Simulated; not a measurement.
## Pairs of forms

Each row is the first form less the second, per atom. Values in meV/atom.

Plane-wave PAW calculations with the program, its default PAW set, cutoff 420 eV, 500 eV for r2SCAN. The structures are at rest with r2SCAN; other levels are single points on them. HSE06 runs on coarser k-point meshes, mended by the r2SCAN difference between the two meshes. Neutral cells; Fermi-Dirac smearing of at most 0.05 eV in the solids, energies taken to zero width. The lattices are those relaxed with r2SCAN, so at other levels the solids can be strained, which adds to the spread. A dispersion term (D3(BJ), or D4 for r2SCAN) was computed beside these levels and is taken off wherever the name lacks it. No zero-point or thermal terms. Cells are rest points, mostly with their start's symmetry, and not always minima: the cubic, P4mm and Amm2 forms of BaTiO3 are held by symmetry and would distort towards R3m at zero temperature. The runs are scalar-relativistic, without spin-orbit coupling. The d electrons get no Hubbard U. BiWN3 (R3c) less BiWN3 (P4mm); no spin †: The state moves with the level: one of the two forms is free of partly filled levels with HSE06 but metallic or partly filled with r2SCAN. † marks rows with a model cell or a structure that isn't matched here to a measured phase.

```json
[
 {"system": "BiWN3 (R3c) less BiWN3 (P4mm); no spin †", "r2SCAN": "38", "HSE06": "51", "PBEsol": "5", "LDA": "-5"},
 {"system": "BaTiO3 (R3m) less BaTiO3 (Amm2); no spin", "r2SCAN": "0", "HSE06": "0", "PBEsol": "0", "LDA": "0"},
 {"system": "BaTiO3 (R3m) less BaTiO3 (cubic perovskite); no spin", "r2SCAN": "-9", "HSE06": "-12", "PBEsol": "-3", "LDA": "2"},
 {"system": "BaTiO3 (Amm2) less BaTiO3 (P4mm); no spin", "r2SCAN": "-2", "HSE06": "-2", "PBEsol": "-1", "LDA": "0"}
]
```

Over these rows alone:
- HSE06 less r2SCAN: mean 2, median 0, from -3 to 12 meV/atom.
- PBEsol less r2SCAN: mean -7, median 1, from -34 to 5 meV/atom.
- LDA less r2SCAN: mean -8, median 1, from -43 to 11 meV/atom, with a change of sign in two of four rows. In both rows, BiWN3 and BaTiO3 (R3m less cubic), the LDA sign holds for the r2SCAN lattices, which are too large for LDA, and may not survive relaxation with LDA.

The four rows are a draw from the systems computed at all these levels, not a survey.
